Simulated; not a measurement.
**A computed series for WSe2: thickness series**

The parent structure is WSe$_{2}$ in the 2H-MoS2 type structure (space group P6_3/mmc, No. 194; a = 3.279 Å, c = 12.786 Å; layered, stacked along the Cartesian z axis).

Free-standing slabs (3 atom(s) a layer) normal to the stacking axis with 15 Å of vacuum; in-plane cell relaxed.

The values are results of PBE-D3(BJ) (PAW; 420 eV plane waves; without spin-orbit coupling), earlier PAW set, not measurements.

Notes on the quantities. layer's space group: with vacuum.

```csv
case,shortest interatomic distance,layer's space group,gap character,band gap,thickness between the outermost nuclei
base,2.534 Å,–,–,0.87 eV,–
1 layer,…,P-6m2 (No. 187),…,…,…
2 layers,2.535 Å,P-3m1 (No. 164),"indirect, Γ → K–Γ (47 % along)",1.27 eV,9.77 Å
3 layers,2.534 Å,P-6m2 (No. 187),"indirect, Γ → K–Γ (45 % along)",1.08 eV,16.17 Å
4 layers,2.534 Å,P-3m1 (No. 164),"indirect, Γ → K–Γ (45 % along)",1.00 eV,22.56 Å
```

### Question
Fill in the withheld entries from the trend.

### Answer

- 1 layer, shortest interatomic distance: 2.537 Å
- 1 layer, gap character: indirect, K → K–Γ (47 % along)
- 1 layer, band gap: 1.65 eV
- 1 layer, thickness between the outermost nuclei: 3.37 Å

With W present, leaving out spin-orbit coupling can change the band edges. No phonon test of stability was made. Labels are those of the standard path for the cell's own space group.
